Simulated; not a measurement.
The parent structure is Zr in the hcp (Mg type) structure (space group P6_3/mmc, No. 194).

```yaml
crystal:
  lattice:
    - [3.18422, 0.00000, 0.00000]
    - [-1.59211, 2.75761, 0.00000]
    - [0.00000, 0.00000, 5.11671]
  atoms:
    - { symbol: Zr, position: [0.33333, 0.66667, 0.75000] }
    - { symbol: Zr, position: [0.66667, 0.33333, 0.25000] }
```

Calculations: PBEsol/PAW, spin-orbit coupling left out.

One change was made to it. Results:

```json
[
 {"quantity": "lattice parameter a", "base": "3.184 Å", "after": "4.190 Å"},
 {"quantity": "c/a ratio", "base": "1.607", "after": "1.643"}
]
```

Which change produced these results?
(A) Zr → Sr
(B) Zr → Mn
(C) Zr → Y
(D) Zr → Nb

A, Zr → Sr. For comparison, the lattice parameter a in the other runs: Zr → Y gives 3.599 Å; Zr → Nb gives 2.833 Å; Zr → Mn gives 2.452 Å.

A substituted structure can be a hypothetical phase: it was relaxed in the symmetry of its start and not tested for stability. In the Mn run the seeded moments were lost during the SCF, so its lattice parameter is that of a non-magnetic state. Run without spin polarisation: Zr, Sr, Y and Nb.
